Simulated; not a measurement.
The optimised geometry of a cell with a dislocation dipole in Na (bcc) follows.

```
Na
1.0
   41.15143     0.00000     0.20207
   20.57571    17.81909    -1.86917
    0.00000     0.00000     3.63731
Na
72
Direct
  0.04547   0.17142   0.08793
  0.12635   0.17078   0.50405
  0.00648   0.00042   0.00003
  0.09029   0.00067   0.33244
  0.17210   0.99965   0.72893
  0.96477   0.16659   0.73790
  0.28598   0.17250   0.33581
  0.36589   0.17511   0.73362
  0.25218   0.99877   0.14994
  0.33253   0.00036   0.51482
  0.41083   0.00475   0.91021
  0.20890   0.16584   0.92208
  0.12327   0.50911   0.73321
  0.20606   0.50873   0.06760
  0.08066   0.33857   0.17096
  0.16440   0.33918   0.84760
  0.24434   0.34265   0.23653
  0.03790   0.50711   0.60756
  0.53850   0.16209   0.42130
  0.62559   0.15807   0.72136
  0.49192   0.00400   0.31523
  0.57627   0.99976   0.68170
  0.66358   0.99536   0.97780
  0.45042   0.17041   0.09690
  0.38004   0.49355   0.68628
  0.46458   0.48993   0.01205
  0.32791   0.34031   0.57180
  0.41498   0.33177   0.88388
  0.50156   0.32500   0.19191
  0.29300   0.50191   0.37026
  0.21665   0.82946   0.93933
  0.29800   0.82827   0.34725
  0.16970   0.67130   0.83893
  0.25756   0.66355   0.15979
  0.34259   0.65790   0.51623
  0.13179   0.83393   0.57786
  0.79449   0.16477   0.16937
  0.88159   0.16304   0.42663
  0.75025   0.99494   0.23352
  0.83291   0.00143   0.49993
  0.91995   0.00096   0.73460
  0.70805   0.16403   0.99616
  0.62734   0.49576   0.07754
  0.71021   0.49196   0.48995
  0.58529   0.32387   0.50400
  0.67009   0.32610   0.66681
  0.75632   0.32581   0.83693
  0.54447   0.49375   0.41271
  0.45653   0.83462   0.10912
  0.53651   0.83399   0.52671
  0.42234   0.66045   0.91515
  0.49893   0.66758   0.32694
  0.58177   0.66277   0.74052
  0.37606   0.83299   0.74691
  0.87006   0.50421   0.12853
  0.95172   0.50760   0.42321
  0.83811   0.32935   0.12767
  0.91794   0.33553   0.44629
  0.99811   0.34101   0.76566
  0.79023   0.49793   0.80986
  0.70169   0.83327   0.25668
  0.78803   0.83279   0.52587
  0.66270   0.66178   0.16456
  0.74336   0.66698   0.51693
  0.82672   0.67041   0.83083
  0.61813   0.83273   0.92639
  0.95809   0.83833   0.02626
  0.04427   0.83868   0.27882
  0.91365   0.66857   0.09662
  0.00067   0.66849   0.25852
  0.08251   0.67586   0.53746
  0.87567   0.83130   0.76047
```

k-points: Γ-centred 1×1×11 mesh; occupations: Fermi-Dirac, 0.10 eV; spin polarisation not allowed. Scalar-relativistic, no spin-orbit coupling.

Q: What energy per length of line does PBE run with an electronic-structure code give over the perfect cell, and how are the core atoms bonded?

A: 
energy over the perfect cell per length of line (core and elastic energy of this array): 0.010 eV/Å
number of neighbours within 4.321 Å: 11 for 1 atom, 12 for 42 atoms, 13 for 19 atoms, 14 for 10 atoms
mean Na-Na distance (least to greatest): 3.817 Å (3.566 to 4.319)
